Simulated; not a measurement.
Output of an unnamed-code run (abridged):

```
WARN basis.ecutwfc = 420 eV, the default
WARN dft: RAYON_NUM_THREADS=1 ignored (pool sized by the plan → 1); use --threads N
Pseudopotentials: kind: paw
Pseudopotential: La, paw, valence charge 11
Pseudopotential: N, paw, valence charge 5
Crystal: 2 atoms, lattice volume = 37.232 Å³
Basis set: ecut = 420 eV, 725 PW (Γ)
Bands: 12, of which v1, the nominal top of the filled ones, is band 8 counted from 1 (7 counted from 0)
Symmetry: 48 space group operations
Space group: Fm-3m (ITA 225), of the structure as read, at distance tolerance 3.3e-5 Å
k-points: 56 of 1331
PAW frozen core: La, regenerated for the run's functional, and the local potential with it
PAW frozen core: N, regenerated for the run's functional, and the local potential with it
Initial density: superposition of atomic densities (neutral atoms: chi_scale 0, normalization atom), corrected by the library's trained network
Initial wavefunctions: pseudopotential atomic-orbital guess
Eigensolver: davidson
Functional: x = slater, c = lda
SCF iter   1: F=—  HF=-6452.747602 eV  |F-HF|=—  |Δ(HF+E_count)|=         —  Δρ=1.14e-2  dr2=6.64e-2  ethr=1.77e-3  ⟨swp⟩=3.3  Hψ=3018  notcnv=0
all-band conjugate gradients solve this SCF's bands
preconditioner: auto → none
SCF iter   2: F=—  HF=-6452.762447 eV  |F-HF|=—  |Δ(HF+E_count)|=   1.48e-2  S|Δr|=    0.00e0  Δρ=1.78e-2  dr2=1.50e-1  ethr=4.15e-4  ⟨swp⟩=2.1  Hψ=1575  notcnv=0  recentre
SCF iter   3: F=—  HF=-6452.735629 eV  |F-HF|=—  |Δ(HF+E_count)|=   2.68e-2  S|Δr|=    0.00e0  Δρ=2.16e-3  dr2=9.53e-4  ethr=4.15e-4  ⟨swp⟩=2.0  Hψ=1120  notcnv=0
SCF iter   4: F=—  HF=-6452.735433 eV  |F-HF|=—  |Δ(HF+E_count)|=   1.96e-4  S|Δr|=    0.00e0  Δρ=2.91e-4  dr2=1.43e-5  ethr=5.96e-6  ⟨swp⟩=2.1  Hψ=1119  notcnv=0
SCF iter   5: F=—  HF=-6452.735429 eV  |F-HF|=—  |Δ(HF+E_count)|=   4.21e-6  S|Δr|=    0.00e0  Δρ=6.07e-5  dr2=8.61e-7  ethr=8.92e-8  ⟨swp⟩=2.8  Hψ=1139  notcnv=0
SCF iter   6: F=-6452.735429 eV  HF=-6452.735429 eV  |F-HF|=4.72e-9  |Δ(HF+E_count)|=   1.20e-7  S|Δr|=    0.00e0  Δρ=8.46e-6  dr2=1.35e-8  ethr=6.25e-10  ⟨swp⟩=6.4  Hψ=3423  notcnv=0
SCF 1 converged in 6 iterations: F = -6452.735429 eV  dr2 = 1.35e-8
SCF converged after 6 iterations
Stability not checked (fill_not_monotonic)
Free energy (F): -6452.735429 eV
Harris-Foulkes:  -6452.735429 eV  (|F-HF|=4.72e-9)
Internal energy: -6452.735571 eV  (E = F + TS)
E sigma→0 (E₀):  -6452.735465 eV
Entropy (-TS):   0.000142 eV (0.071 meV/atom)
Fermi energy:    11.318459 eV
--- Per-component energies (eV) ---
  E_band       = 0.172285
  E_kinetic    = 319.679251
  E_local      = -419.871437  (includes V_loc(G=0)·N_el)
  E_nonlocal   = 146.724504
  E_hartree    = 132.035753
  E_xc         = -197.916771
  E_vxc        = -223.486576  (∫ρ·V_xc dr)
  E_paw        = -5361.734562  (= ΣΔE_a)
  E_vpaw       = -86.946676  (= ΣTr[D̂ρ^β])
  E_aug_tail   = 0.000085  (compensation charges beyond the density's cutoff)
  E_ewald      = -1072.055155
  E_core_change = 0.402760  (= ΣΔE_core)
  E_smearing   = 0.000142  (= −TS)
  E_closure    = 0.000000  (closes the sum)
  Σ components = -6452.735429   (vs F -6452.735429, Δ=0.00e0)
--- Forces (eV/Å), atoms counted from 1 ---
  atom   1  La     0.00000000     0.00000000     0.00000000
  atom   2  N      0.00000000    -0.00000000     0.00000000
  max |Σ_I F_I| component: 1.35e-29 eV/Å
--- Stress (GPa, compression-positive) ---
       -6.086103      -0.000000       0.000000
        0.000000      -6.086103       0.000000
        0.000000       0.000000      -6.086103
  P = ⅓ Tr σ = -6.0861 GPa (-60.861 kbar)
  The stress holds the Pulay correction. Without it, at fixed plane waves, as pw.x and ABINIT print it: P = -6.4024 GPa
--- Band table (eV; the first three rows and the last of 56) ---
  k-point 0: bands = ["-19.8600", "-2.8376", "-2.8376", "-2.8376", "-0.3362", "10.8869", "10.8869", "10.8869", "14.0778", "14.0778", "14.0778", "14.2609"]
  k-point 1: bands = ["-19.8422", "-3.1200", "-2.8487", "-2.8487", "-0.0786", "10.5767", "10.7127", "10.7127", "13.7151", "14.1764", "14.1764", "14.6930"]
  k-point 2: bands = ["-19.7940", "-3.7096", "-2.8783", "-2.8783", "0.4428", "9.8883", "10.3030", "10.3030", "13.5526", "14.4046", "14.4046", "15.0482"]
  k-point 55: bands = ["-19.5571", "-4.0434", "-3.9367", "-3.5940", "0.4432", "9.4763", "10.7412", "10.9400", "13.6295", "14.0908", "14.9790", "15.0238"]
```

The structure:

```xyz
2
Lattice="0.0000 2.6503 2.6503 2.6503 0.0000 2.6503 2.6503 2.6503 0.0000" Properties=species:S:1:pos:R:3 pbc="T T T"
La     0.0000     0.0000     0.0000
N      2.6503     2.6503     2.6503
```

Task: Write an input that gives this output.

Result: Other spellings and defaults could give the same log, and not every line can be read from it. The input that was run (DFT, LDA (PW92), plane waves, default PAW files made with PBE):

Unnamed-code input:
```yaml
crystal:
  lattice:
    - [0.000000, 2.650300, 2.650300]
    - [2.650300, 0.000000, 2.650300]
    - [2.650300, 2.650300, 0.000000]
  atoms:
    - { symbol: La, position: [0.000000, 0.000000, 0.000000] }
    - { symbol: N, position: [0.500000, 0.500000, 0.500000] }
kpoints:
  mp_grid: { grid: [11, 11, 11] }
hamiltonian:
  xc: lda
  pseudopotentials: { kind: paw }
scf:
  occupations: { method: methfessel_paxton, width: 0.1 }
output:
  forces: true
  eigenvalues: true
  stress: true
```

The starting cell comes from a database of computed structures (which also holds hypothetical and non-ambient phases and stackings), without a prior relaxation at this level. With a pressure of about -6 GPa the cell is away from its equilibrium volume at this level. The unnamed code's pressure includes its estimate of the finite-basis (Pulay) stress.

The unnamed code is a quantum-chemistry and plane-wave program.
